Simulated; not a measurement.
# TiS2: thickness series

Start from TiS2 in the CdI2 type structure (space group P-3m1, No. 164; a = 3.3606 Å, c = 5.5224 Å; layered, stacked along the Cartesian z axis).

Free-standing slabs (3 atom(s) a layer) normal to the stacking axis with 15 Å of vacuum; in-plane cell relaxed.

Calculations: PBE-D3(BJ), without spin-orbit coupling.

Notes on the quantities. excess energy per area of both faces: slab less bulk energy over the cell's area: twice a surface energy; uncertain by up to 0.1 J/m².

| change | excess energy per area of both faces | shortest interatomic distance | thickness between the outermost nuclei | in-plane lattice parameter a |
|---|---|---|---|---|
| base | – | 4.552 bohr | – | 6.351 bohr |
| 1 layer | 0.53 J/m² | 4.565 bohr | 2.86 Å | 6.373 bohr |
| 2 layers | 0.6 J/m² | 4.554 bohr | [?] | [?] |
| 3 layers | 0.6 J/m² | 4.552 bohr | 13.99 Å | 6.356 bohr |

Problem. Complete the table.

Solution. 
- 2 layers, thickness between the outermost nuclei: 8.44 Å
- 2 layers, in-plane lattice parameter a: 6.360 bohr

The excess energy carries the mismatch between the slab's and the bulk's meshes. No phonon test of stability was made. All final runs are without spin polarisation.
